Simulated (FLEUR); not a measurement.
FLEUR run on TiS₂ (P-3m1, 3 atoms in the cell): self-consistent single point

Level of theory: PBE, all-electron FLAPW (FLEUR), scalar-relativistic valence run with FLEUR.

Input:

Input of the input generator:

```
TiS2 FLAPW
&input film=f /
3.1588322005 -5.4712578638 0.0000000000
3.1588322005 5.4712578638 0.0000000000
0.0000000000 0.0000000000 10.5603187077
1.0
1.0 1.0 1.0

3
22 -0.0000000000 -0.0000000000 0.0000000000
16 0.3333333333 0.6666666667 0.2500000000
16 0.6666666667 0.3333333333 0.7500000000

&comp jspins=1 /
&kpt div1=9 div2=9 div3=5 /
&end /
```

```xml
<?xml version="1.0" encoding="UTF-8" standalone="no"?>
<fleurInput fleurInputVersion="0.39">
   <comment>
      TiS2 FLAPW                                                                                          
   </comment>
   <calculationSetup>
      <cutoffs Kmax="4.0" Gmax="16.0" GmaxXC="16.0" numbands="0"/>
      <scfLoop itmax="100" minDistance="0.00001" maxIterBroyd="15" imix="Anderson" alpha="0.05" precondParam="0.0" spinf="2.0"/>
      <coreElectrons ctail="T" frcor="F" kcrel="0" coretail_lmax="0"/>
      <xcFunctional name="pbe" relativisticCorrections="F"/>
      <magnetism jspins="1"/>
      <soc l_soc="F" theta="0.0" phi="0.0" spav="F"/>
      <expertModes spex="0" secvar="F"/>
      <geometryOptimization l_f="T" forcealpha="1.0" forcemix="BFGS" epsdisp="0.00001" epsforce="0.00001"/>
      <ldaU l_linMix="F" mixParam="0.05" spinf="1.0"/>
   </calculationSetup>
   <cell>
      <bzIntegration valenceElectrons="24.0" mode="hist" fermiSmearingEnergy="0.00367493">
         <kPointListSelection listName="default-1"/>
         <!-- k-points included here -->
         <xi:include xmlns:xi="http://www.w3.org/2001/XInclude" href="kpts.xml"> </xi:include>
      </bzIntegration>
      <!-- symmetry operations included here -->
      <xi:include xmlns:xi="http://www.w3.org/2001/XInclude" href="sym.xml"> </xi:include>
      <bulkLattice scale="1.0">
         <bravaisMatrix>
            <row-1>    3.1588322005000000    -5.4712578638000000     0.0000000000000000</row-1>
            <row-2>    3.1588322005000000     5.4712578638000000     0.0000000000000000</row-2>
            <row-3>    0.0000000000000000     0.0000000000000000    10.5603187077000005</row-3>
         </bravaisMatrix>
      </bulkLattice>
   </cell>
   <atomSpecies>
      <species name="Titanium (Ti)" element="Ti" atomicNumber="22">
         <mtSphere radius="2.50" gridPoints="879" logIncrement="0.014"/>
         <atomicCutoffs lmax="10" lnonsphr="8"/>
         <electronConfig flipSpins="F">
            <coreConfig>(1s1/2) (2s1/2) (2p1/2) (2p3/2)</coreConfig>
            <valenceConfig>(3s1/2) (3p1/2) (3p3/2) (4s1/2) (3d3/2) (3d5/2)</valenceConfig>
            <stateOccupation state="(3d3/2)" spinUp="0.4" spinDown="0.4"/>
            <stateOccupation state="(3d5/2)" spinUp="0.6" spinDown="0.6"/>
         </electronConfig>
         <energyParameters s="4" p="4" d="3" f="4"/>
         <lo type="SCLO" l="0" n="3" eDeriv="0"/>
         <lo type="SCLO" l="1" n="3" eDeriv="0"/>
      </species>
      <species name="Sulfur (S)" element="S" atomicNumber="16">
         <mtSphere radius="1.62" gridPoints="573" logIncrement="0.02"/>
         <atomicCutoffs lmax="6" lnonsphr="4"/>
         <electronConfig flipSpins="F">
            <coreConfig>(1s1/2) (2s1/2) (2p1/2) (2p3/2)</coreConfig>
            <valenceConfig>(3s1/2) (3p1/2) (3p3/2)</valenceConfig>
            <stateOccupation state="(3p1/2)" spinUp="0.6666666666667" spinDown="0.6666666666667"/>
            <stateOccupation state="(3p3/2)" spinUp="1.3333333333333" spinDown="1.3333333333333"/>
         </electronConfig>
         <energyParameters s="3" p="3" d="3" f="4"/>
      </species>
   </atomSpecies>
   <atomGroups>
      <atomGroup species="Titanium (Ti)">
         <relPos label="                   1">.0000000000 .0000000000 .0000000000</relPos>
         <force calculate="T" relaxXYZ="TTT"/>
      </atomGroup>
      <atomGroup species="Sulfur (S)">
         <relPos label="                   2">1.000/3.000 -1.000/3.000 1.000/4.000</relPos>
         <relPos label="                   3">-1.000/3.000 1.000/3.000 -1.000/4.000</relPos>
         <force calculate="T" relaxXYZ="TTT"/>
      </atomGroup>
   </atomGroups>
   <output dos="F" band="F" slice="F">
      <checks vchk="F" cdinf="F"/>
      <bandDOS minEnergy="-.5*Htr" maxEnergy="0.5*Htr" sigma="0.015" storeEVData="T"/>
      <vacuumDOS vacdos="F" integ="F" star="F" nstars="0" locx1="0.0" locy1="0.0" locx2="0.0" locy2="0.0" nstm="0" tworkf="0.0"/>
      <unfoldingBand unfoldBand="F" supercellX="1" supercellY="1" supercellZ="1"/>
      <plotting iplot="0" polar="F">
         <plot TwoD="T" vec1="  1.0  0.0  0.0" vec2="  0.0  1.0  0.0" vec3="  0.0  0.0  1.0" zero="  0.0  0.0  0.0" file="plot"/>
      </plotting>
      <chargeDensitySlicing numkpt="0" minEigenval="0.0" maxEigenval="0.0" nnne="0" pallst="F"/>
      <specialOutput eonly="F"/>
      <magneticCircularDichroism mcd="F" energyLo="-10.0" energyUp="0.0"/>
   </output>
  <!-- We include the file relax.xml here to enable relaxations (see documentation) -->
  <xi:include xmlns:xi="http://www.w3.org/2001/XInclude" href="relax.xml"> <xi:fallback/> </xi:include>
</fleurInput>
```

The program printed (abridged):

```
      Welcome to FLEUR        (www.flapw.de)
      MaX-Release 8.1          (www.max-centre.eu)

 ========== k-point set info ==========
 Selected k-point list: default-1
 k-point list type: mesh
 9 x 9 x 5
 Number of k points: 50

 ------------Calculation Setup---------------------------
           1           2           5          10          25          50
 Number of basis functions:          421
 Iteration:     1   Distance:      12.08273393 me/bohr^3
 Iteration:     2   Distance:      10.43501539 me/bohr^3
 Iteration:     3   Distance:       5.97221153 me/bohr^3
 Iteration:     4   Distance:      11.21807764 me/bohr^3
 Iteration:     5   Distance:       5.85245057 me/bohr^3
 Iteration:     6   Distance:       1.24983045 me/bohr^3
   [... 8 lines left out ...]
 Iteration:    15   Distance:       0.00016870 me/bohr^3
 Iteration:    16   Distance:       0.00011854 me/bohr^3
 Iteration:    17   Distance:       0.00006441 me/bohr^3
 Iteration:    18   Distance:       0.00001781 me/bohr^3
 Iteration:    19   Distance:       0.00000273 me/bohr^3
 Reset of history

 Run finished successfully
 Stop message:
   Structural relaxation: new displacements generated

[file out, last iteration]
             iter=     20
          p o t e n t i a l   g e n e r a t o r
[...]
          integral of pseudo charge density inside the slab=        0.000000   0.000000
     coulomb potential in the interstitial region:
          density-coulomb potential integrals
          total density-coulomb potenti    -2486.2651932266
          density-effective potential integrals for spin  1
          total density-effective poten   -2.6072910201E+03
          charge density-energy density integrals
          total charge density-energy d   -9.3526894005E+01
 Updated energy parameters for spin:           1
  Atom    1 4s branch from -1.83 to  1.86 htr. ; e_l =  0.1222
  Atom    1 4p branch from -0.93 to  2.34 htr. ; e_l =  0.2329
  Atom    1 3d branch from -9.99 to  0.46 htr. ; e_l =  0.2438
  Atom    1 4f branch from -9.99 to  2.82 htr. ; e_l =  0.5169
  Atom    1 3s branch from-19.29 to -1.83 htr. ; e_l(l -1.8507
  Atom    1 3p branch from-15.88 to -0.93 htr. ; e_l(l -0.9781
  Atom    2 3s branch from -7.28 to  1.97 htr. ; e_l = -0.4843
  Atom    2 3p branch from -5.24 to  2.54 htr. ; e_l = -0.2820
  Atom    2 3d branch from -9.99 to  2.87 htr. ; e_l = -0.0880
  Atom    2 4f branch from -9.99 to  6.75 htr. ; e_l =  0.0750
[...]
 fermi energy and band-weighting factors:
at   0.11111   0.44444   0.40000   k-weight:    0.029630
   19 eigenvalues :
   -1.850650   -0.982420   -0.978389   -0.977392   -0.191429   -0.178692    0.059015    0.089278
    0.148620    0.150911    0.189943    0.202673    0.274663    0.323822    0.335049    0.386152
    0.428173    0.488319    0.536067
   [... 2 blocks of this kind left out ...]

[...]
FERMIE:
          first approx. to ef    (T=0)  :   0.260766 htr   (energy of the highest occ. eigenvalue)
          number of occ. states  (T=0)  :        597
          first approx. to seigv (T=0)  :  -8.574024 htr
          sum of weights of occ. states :  12.000000
          sum of semicore charge        :   0.000000 e
FERHIS:  Fermi-Energy by histogram:
          bandgap                     :   0.002039 htr
          charge neutrality (T=0)     :   0.000000    (zero if the highest occ. eigenvalue is "entirely" occupied)
     EF_NEWTON:  Adjust Fermi-Energy by Newton-Method.
               Number of iterations needed  :   5
               The error in the weight is   :  0.13878E-15
               The error in ef is           : -0.17875E-16 htr
     -->  new fermi energy            :   0.259942 htr
          valence charge              :  24.000000 e
          actual charge blw ef-8kt    :  23.560494 e
          actual charge blw ef+8kt    :  24.000000 e
          number of occ. states       :       639
          sum of the valence weights  :   12.000000
          entropy         :   0.193740 *kb htr/K =   0.00000 htr/K
          sum of val. single particle energies:        -8.5736800093 htr
 Direct bandgap for spin            1 :    1.7943345386858545E-002  Htr
 at k-point           49  with k-vector    0.0000000000000000       0.11111111111111110        0.0000000000000000
          valence density: spin= 1
[...]
     l-like charge
     atom     s        p        d        f        total
 -->  1    2.27488  6.37366  2.03843  0.07634   10.78398
 -->  2    0.97282  1.55537  0.01856  0.00064    2.54747
          total charge for spin  1=   24.000000
          interst. charge =       8.121067
          mt charge=             10.783984    2.547475
          total charge  =   24.000000
          z= 22.     r(1)=  0.114708E-04     dx= 0.014000     m.t.index= 879
               n    l     j    energy       weight
               1.   0.   0.5 -178.4456      2.0000
               2.   0.   0.5  -19.2889      2.0000
               2.   1.   0.5  -16.0233      2.0000
               2.   1.   1.5  -15.8113      4.0000
          atom type    1  (spin 1)
          kinetic energy=  0.793180342111E+03     sum of the eigenvalues= -0.490760743003E+03
          0.00000000  electrons lost from core.
          z= 16.     r(1)=  0.174255E-04     dx= 0.020000     m.t.index= 573
               n    l     j    energy       weight
               1.   0.   0.5  -87.9072      2.0000
               2.   0.   0.5   -7.2832      2.0000
               2.   1.   0.5   -5.2849      2.0000
               2.   1.   1.5   -5.2385      4.0000
          atom type    2  (spin 1)
          kinetic energy=  0.387598290023E+03     sum of the eigenvalues= -0.221904611051E+03
          0.00322617  electrons lost from core.
          total charge for spin  1=   54.000000
          interst. charge =       8.127497
          mt charge=             20.784007   12.544248
          total charge  =   54.000000
          zc=    54.000000     qfix=    1.000000
     t o t a l  e n e r g y
          sum of eigenvalues =              -943.1436451146
          density-coulomb potential int    -2486.2651932266
          density-effective potential i    -2607.2910201160
          charge density-ex.-corr.energ      -93.5268940048
          el.-nucl. inter. diff. m.t.       1012.6325194326
          Madelung term for atom type:        -7.5598421914
          el.-nucl. inter. diff. m.t.        928.1526458637
          Madelung term for atom type:       -31.4924250540
 ---->    total energy=                    -1652.3495481583 htr
 ---->    (input%tkb*entropy) TS=              0.0007119812 htr
 ---->    free energy=                     -1652.3502601396 htr
      extrapolation for T->0
 ---->    total electron energy=           -1652.3499041489 htr
 ***** TOTAL FORCES ON ATOMS *****
 TOTAL FORCE FOR ATOM TYPE=  1  X=  0.000   Y=  0.000   Z=  0.000
                       FX_TOT= 0.000000 FY_TOT= 0.000000 FZ_TOT= 0.000000
 TOTAL FORCE FOR ATOM TYPE=  2  X=  0.000   Y= -3.648   Z=  2.640
                       FX_TOT= 0.000000 FY_TOT= 0.000000 FZ_TOT= 0.011410
```

The run converged in 19 iterations. FLEUR gives forces in its relaxation mode, with a further iteration, so its stop message speaks of a relaxation.

The starting cell has typed, rounded lattice constants, without a prior relaxation at this level. Its lattice was rescaled by a random factor within 2.5 % of one. Spin polarisation is off, so a magnetic state, if there is one, cannot be reached. Values depend on the basis (sphere radii, cutoffs, local orbitals), which need not be converged. The log's line on a gap gives a spacing of levels on this mesh, which the program prints for metals too.

Cost on one core of a shared machine: roughly 80 s.
